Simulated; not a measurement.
Step 3 of the relaxation of O vacancy + Y on the Zr site + Y on the Zr site in tetragonal ZrO2, charge +1: positions (Å) and forces (eV/Å). All values below come from PBE, PAW (plane waves to 420 eV). 2×2×2 shifted k-points, spin-polarised from a moment of 1 μB. The relaxation began from the geometry relaxed at the charge before, with small random moves.

```
107
Lattice="10.8631 0.0000 0.0000 0.0000 10.8631 0.0000 0.0000 0.0000 10.5658" Properties=species:S:1:pos:R:3:forces:R:3 pbc="T T T"
Zr     0.0169    -0.0043     0.0130    0.0224   -0.0243   -0.0098
Zr     1.7879     1.8368     2.6386    0.0289    0.0199    0.0034
O     -0.0058     1.8325     1.0110   -0.0231    0.0096    0.0049
O     -0.0378     1.8634     3.6484   -0.0252   -0.0122   -0.0136
O      1.7805     0.0230     1.5776    0.0062   -0.0116   -0.0066
O      1.7435     0.0434     4.1915    0.0112    0.0146    0.0244
Zr     0.0073    -0.0092     5.3075   -0.0097   -0.0099   -0.0055
Zr     1.8296     1.7791     7.9163    0.0237    0.0248   -0.0154
O      0.0084     1.8111     6.2813    0.0136   -0.0025    0.0005
O      0.0270     1.7493     8.9518   -0.0271   -0.0045   -0.0009
O      1.7586    -0.0523     6.8549    0.0201    0.0173   -0.0013
O      1.8257    -0.0940     9.5283   -0.0097    0.0058   -0.0045
Zr     0.0019     3.6480    -0.0185    0.0423    0.0271   -0.0295
Zr     1.8553     5.4112     2.6717    0.0097    0.0197    0.0041
O      0.0020     5.4162     1.0201   -0.0322   -0.0123    0.0104
O     -0.0129     5.5452     3.6339   -0.0061    0.0052   -0.0219
O      1.8580     3.6197     1.5737   -0.0037   -0.0060    0.0188
O      1.7133     3.6721     4.1632   -0.0241   -0.0037    0.0107
Zr    -0.0274     3.6157     5.2406    0.0302    0.0072   -0.0367
Zr     1.8262     5.4265     7.9271    0.0202   -0.0016    0.0052
O     -0.0545     5.4414     6.2809   -0.0167   -0.0082    0.0096
O     -0.0185     5.4807     8.8955   -0.0175   -0.0001   -0.0134
O      1.8340     3.5814     6.9050   -0.0190   -0.0159    0.0062
O      1.7717     3.7071     9.5214   -0.0115   -0.0108    0.0149
Zr    -0.0035     7.2072    -0.0137    0.0161   -0.0027   -0.0306
Zr     1.8151     9.0561     2.5826   -0.0184   -0.0310    0.0114
O      0.0018     9.0349     1.0212   -0.0147    0.0033   -0.0157
O      0.0508     8.9959     3.6469   -0.0208    0.0014   -0.0244
O      1.8367     7.2298     1.6069    0.0002    0.0009    0.0216
O      1.8712     7.2427     4.2642   -0.0308    0.0052    0.0101
Zr     0.0401     7.2488     5.2290    0.0190    0.0024   -0.0124
Zr     1.8115     9.0572     7.9809    0.0472   -0.0567    0.0346
O     -0.0589     9.0374     6.3084   -0.0169   -0.0048   -0.0040
O      0.0032     9.0118     8.9595   -0.0082    0.0091    0.0018
O      1.7964     7.3098     6.8915   -0.0058    0.0005   -0.0189
O      1.8048     7.2055     9.5456    0.0005   -0.0093    0.0088
Zr     3.6280     0.0245     0.0100   -0.0405   -0.0044   -0.0127
Zr     5.4522     1.8207     2.6523   -0.0477    0.0592   -0.0128
O      3.6491     1.7858     1.0896    0.0258    0.0009    0.0028
O      3.6081     1.7833     3.6850   -0.0014    0.0048    0.0027
O      5.4427    -0.0136     1.6136    0.0258    0.0004    0.0035
O      5.4360     0.0302     4.3749    0.0068    0.0321   -0.0083
Zr     3.5350    -0.0166     5.1685   -0.0356    0.0322    0.0245
Y      5.4322     1.8797     8.0259   -0.0772    0.1068   -0.0305
O      3.7640     1.5611     6.4506    0.0062   -0.0242    0.0113
O      3.4845     1.8434     9.1192    0.0294   -0.0520   -0.0703
O      5.4278    -0.0680     9.4012   -0.0108    0.0201   -0.0015
Zr     3.5857     3.5962     0.0251   -0.0304    0.0250    0.0129
Zr     5.4292     5.3883     2.5977   -0.1634   -0.0111    0.0177
O      3.6351     5.4261     1.0709    0.0068   -0.0045   -0.0029
O      3.6719     5.4637     3.7031    0.0101    0.0035   -0.0018
O      5.4095     3.5993     1.5611    0.0333   -0.0016    0.0353
O      5.5905     3.6140     4.1150    0.0625   -0.0091   -0.0179
Y      3.6478     3.6041     5.2904    0.0334    0.0159    0.0232
Zr     5.3745     5.3767     7.9809   -0.1897    0.0126    0.0072
O      3.5675     5.5557     6.4347   -0.0002    0.0065   -0.0077
O      3.6105     5.4146     9.0295    0.0324    0.0072   -0.0324
O      5.5074     3.7428     6.7970    0.0494    0.0123    0.0091
O      5.4295     3.6226     9.5288    0.0073    0.0103    0.0165
Zr     3.5872     7.2411     0.0450   -0.0389   -0.0005    0.0009
Zr     5.4367     9.0307     2.6646   -0.0642   -0.0232    0.0398
O      3.6029     9.0681     1.0324    0.0098    0.0124   -0.0081
O      3.5877     9.1404     3.6599    0.0115    0.0007    0.0087
O      5.4110     7.2554     1.6278    0.0350   -0.0046    0.0284
O      5.4034     7.3988     4.3044    0.0207    0.0108   -0.0202
Zr     3.6422     7.2760     5.3330    0.0130   -0.0279    0.0191
Zr     5.4637     8.8192     8.0497   -0.0745   -0.1226   -0.0166
O      3.8754     9.1589     6.3812    0.0072    0.0149   -0.0102
O      3.6102     8.9498     8.9816    0.0218    0.0079   -0.0284
O      5.5624     7.1284     6.9087    0.0479   -0.0256    0.0026
O      5.4384     7.2519     9.5432    0.0364   -0.0221    0.0282
Zr     7.2503    -0.0017    -0.0001    0.0484    0.0075    0.0069
Zr     9.0637     1.8065     2.5886    0.0402   -0.0105    0.0246
O      7.2137     1.7971     1.0713    0.0009    0.0164   -0.0164
O      7.3098     1.7297     3.6959   -0.0200   -0.0110   -0.0076
O      9.0622     0.0006     1.5711   -0.0067   -0.0029    0.0114
O      9.1408    -0.0594     4.1829   -0.0228    0.0019    0.0041
Zr     7.3527    -0.0211     5.1649    0.0319   -0.0147    0.0055
Zr     9.0767     1.7760     7.9628    0.0404   -0.0271   -0.0590
O      7.0954     1.6658     6.3570    0.0091    0.0029   -0.0002
O      7.3706     1.7989     9.0848   -0.0001   -0.0010    0.0395
O      9.0543    -0.0102     6.8517    0.0129    0.0138    0.0132
O      9.0696    -0.0718     9.5283    0.0044    0.0094    0.0184
Zr     7.2740     3.5906    -0.0145    0.0072   -0.0929   -0.0170
Zr     9.0402     5.4304     2.6399    0.1485   -0.0136    0.0185
O      7.2140     5.4178     0.9851   -0.0044   -0.0005   -0.0095
O      7.2242     5.6911     3.5968    0.0110   -0.0495    0.0391
O      9.0086     3.6277     1.5919   -0.0083    0.0037   -0.0118
O      9.0123     3.7051     4.2264   -0.0265    0.0322    0.0198
Zr     7.2297     3.5077     5.3380   -0.0230   -0.1259   -0.0593
Zr     9.0217     5.4328     7.8532    0.1740    0.0112    0.0624
O      7.4330     5.4057     6.1680   -0.0606   -0.0371   -0.0361
O      7.2375     5.4047     8.8902    0.0178   -0.0034   -0.0570
O      9.0072     3.5317     6.8949   -0.0297    0.0181    0.0293
O      9.0885     3.6633     9.5141   -0.0312   -0.0095    0.0112
Zr     7.2891     7.2572     0.0308   -0.0049    0.0770   -0.0830
Zr     9.0913     9.0351     2.6335    0.0810    0.0286    0.0208
O      7.2497     9.0499     1.0520   -0.0064    0.0211    0.0261
O      7.2666     9.1005     3.6831   -0.0079   -0.0152    0.0021
O      9.0414     7.2331     1.5980   -0.0300   -0.0222   -0.0010
O      9.0655     7.3552     4.2755   -0.0171   -0.0084    0.0144
Zr     7.2414     7.2711     5.2808   -0.0580    0.1833    0.0317
Zr     9.0791     9.0754     7.9591    0.0058   -0.0038    0.0050
O      6.9192     9.2535     6.3990    0.0327    0.0126   -0.0498
O      7.2773     8.9951     9.0130   -0.0122    0.0267    0.0172
O      8.8842     7.3265     6.9080   -0.0024   -0.0209    0.0159
O      9.0573     7.2074     9.5388   -0.0224   -0.0051    0.0221
```

The cell's energy here lies 0.19 eV above the relaxed end, reached after 17 steps.
